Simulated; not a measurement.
Where the default PAW files enter, the runs use the earlier of the program's two default sets.

## Evanescent states of AlP (F-43m, zinc blende, 2 atoms a cell, 20.5 Å³ an atom) along the normal of (110)

Computed with r2SCAN (plane waves, PAW).

The gap is the functional's own, uncorrected, and κ follows it; spin-orbit coupling is left out. Mid-gap means the computed energy nearest the middle.

Energies count from the valence-band top; κ is the least over a 8×6 mesh across the current.

```tsv
E (eV)	κ (1/Å)	where
0.06	0.047	Γ
0.17	0.081	Γ
0.28	0.103	Γ
0.39	0.119	Γ
0.49	___	Γ
0.60	___	Γ
0.71	___	Γ
0.82	___	Γ
0.94	___	Γ
1.04	___	Γ
1.16	___	Γ
1.26	___	Γ
1.38	___	Γ
1.49	0.143	Γ
1.59	0.128	Γ
1.71	0.108	Γ
1.81	0.079	Γ
```

Complete the blanks.


- 0.49, κ (1/Å): 0.133
- 0.60, κ (1/Å): 0.144
- 0.71, κ (1/Å): 0.154
- 0.82, κ (1/Å): 0.162
- 0.94, κ (1/Å): 0.169
- 1.04, κ (1/Å): 0.176
- 1.16, κ (1/Å): 0.174
- 1.26, κ (1/Å): 0.166
- 1.38, κ (1/Å): 0.155
